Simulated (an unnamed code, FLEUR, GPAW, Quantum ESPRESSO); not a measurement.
## One structure in several programs: LiZn2CrO4 (I4/mmm, 8 atoms in the cell)

Self-consistent single point.

```
LiZn2CrO4
1.0
   -2.08728     2.08728     4.43677
    2.08728    -2.08728     4.43677
    2.08728     2.08728    -4.43677
Li Zn Cr O
1 2 1 4
Direct
  0.00000   0.00000   0.00000
  0.25000   0.75000   0.50000
  0.75000   0.25000   0.50000
  0.50000   0.50000   0.00000
  0.00000   0.50000   0.50000
  0.50000   0.00000   0.50000
  0.27376   0.27376   0.00000
  0.72624   0.72624   0.00000
```
Moments meant for the start (each program seeds them in its own way; μB, in the order of the atoms Li Zn Zn Cr O O O O): 0.0 0.0 0.0 3.0 0.0 0.0 0.0 0.0.

All programs got the same cell, k-point mesh and kind of occupations, and the same starting moments (in the unnamed code's words: kpoints.mp_grid.grid = 5 5 5; magnetization.spin_polarized = true; scf.occupations.method = fermi_dirac; scf.occupations.width = 0.0007 Ry); potentials, basis and cutoffs are each program's usual ones.

```
code                                                                              model  largest force (eV/Å)  gap on the mesh (eV)  size of the net moment (μB/atom)           cutoff
----------------  ---------------------------------------------------------------------  --------------------  --------------------  --------------------------------  ---------------
FLEUR                   PBEsol, all-electron FLAPW (FLEUR), scalar-relativistic valence                     –                 0.123                              0.38  Kmax 4.8 1/bohr
Quantum ESPRESSO  PBEsol, PseudoDojo standard norm-conserving (PBESOL) pseudopotentials                 0.293                 0.126                              0.38            95 Ry
GPAW                              PBEsol, GPAW PAW datasets PBEsol (made by gpaw-setup)                 0.139                 0.067                              0.38           950 eV
unnamed                                                 PBEsol, PAW files made with PBE                 0.290                 0.134                              0.38          default
```

A dash marks a value that a program does not give, or that is left out as unsure.

Gaps are read on the mesh.

The spread over the programs that give each value: largest force within 0.154 eV/Å; gap on the mesh from 0.067 to 0.134 eV; size of the net moment within 0.01 μB/atom.

The starting cell comes from a database of computed structures (which also holds hypothetical and non-ambient phases and stackings), without a prior relaxation at this level. On the unnamed code's run: With one magnetic atom in the cell only a parallel order is possible. In the base run, with a pressure of about -9 GPa the cell is away from its equilibrium volume at this level.

Problem. Why do the programs differ, and what cannot be compared?

Solution. Differences of this kind can come from the potentials, where these differ, and from what each basis and cutoff leave unconverged. The valence holds different numbers of electrons (FLEUR 63, Quantum ESPRESSO 81, GPAW 55, the unnamed code 65). The zero of total energies and Fermi levels follows the potentials and each program's conventions, so they are not compared here. FLEUR treats all electrons, but the usual bases taken here (sphere radii, linearisation, local orbitals, empty states) were not tested for convergence, so the values are no reference for the others. The unnamed code's smearing width was typed in Ry to four decimals, so it matches the others to a few per cent. Site moments depend on each program's spheres or projections; the total moment of the cell does not. In the force vectors, GPAW (by 0.151) lies more than 0.08 eV/Å from the median of the plane-wave programs.

Left out of this page: ABINIT (stopped by limits of time or memory); SIESTA (unsound by tests on forces, stress, charge or solver warnings).

Keys are those of the unnamed code.
